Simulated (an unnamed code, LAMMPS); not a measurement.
Σ41 (338) [1-10] symmetric tilt, annealed from start 2, in Al (fcc). Cell 25.88 × 17.15 × 25.57 Å, Al672, 672 atoms. Prepared with Mendelev's EAM (Al_mm.eam.fs) run with LAMMPS: 40 ps at 600 K, cooling over 40 ps and minimisation with the cell free along the normal, at the potential's lattice parameter; then scaled to the PBE one. 

Basis: localised support functions (accuracy medium) on a full density matrix. k-points: zone centre alone; occupations: Fermi-Dirac, 0.10 eV; spin polarisation not allowed. Scalar-relativistic, no spin-orbit coupling.

Question: Give the bonding at the level the unnamed code with PBE, support functions at accuracy medium on the grid of 420 eV.

Answer: 
- coordination (neighbours within 3.374 Å) = 25.0 % 11-fold, 71.4 % 12-fold, 3.6 % 13-fold
- Al-Al bonds, mean ± spread = 2.873 ± 0.079 Å
- pressure = -0.32 GPa
